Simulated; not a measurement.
Given:

A slab with vacuum along the third vector:

```xyz
21
Lattice="3.6176 0.0000 0.0000 0.0000 5.1160 0.0000 0.0000 0.0000 27.0000" Properties=species:S:1:pos:R:3 pbc="T T T"
O      0.0000     3.7885     8.0373
O      0.0000     1.3275     8.0373
Zr     1.8088     2.5580     8.3036
O      1.8088     1.2672     9.8727
O      1.8088     3.8488     9.8727
Zr     0.0000     0.0000     9.6764
O      0.0000     3.8310    11.6892
O      0.0000     1.2850    11.6892
Zr     1.8088     2.5580    11.7583
O      1.8088     1.2796    13.5000
O      1.8088     3.8364    13.5000
Zr     0.0000     0.0000    13.5000
O      0.0000     3.8310    15.3108
O      0.0000     1.2850    15.3108
Zr     1.8088     2.5580    15.2417
O      1.8088     1.2672    17.1273
O      1.8088     3.8488    17.1273
Zr     0.0000     0.0000    17.3236
O      0.0000     3.7885    18.9627
O      0.0000     1.3275    18.9627
Zr     1.8088     2.5580    18.6964
```

Slab: 21 atoms, O14Zr7, 10.9 Å thick at the start; k 7x5x1, smearing 0.025 eV, dipole-corrected; all atoms relaxed; held to the start's symmetry, so lower structures may exist; no spin, no spin-orbit, no U.

Problem. Estimate the ionisation potential (bulk valence edge below the top vacuum level) that PBE returns for this input.

Solution. 5.68 eV

Problem. Give the surface energy (mean of both faces) at the level PBE.

Solution. 1.24 J/m²

Problem. Estimate the electron affinity (the ionisation potential less the bulk band gap) that PBE returns for this input.

Solution. 2.36 eV
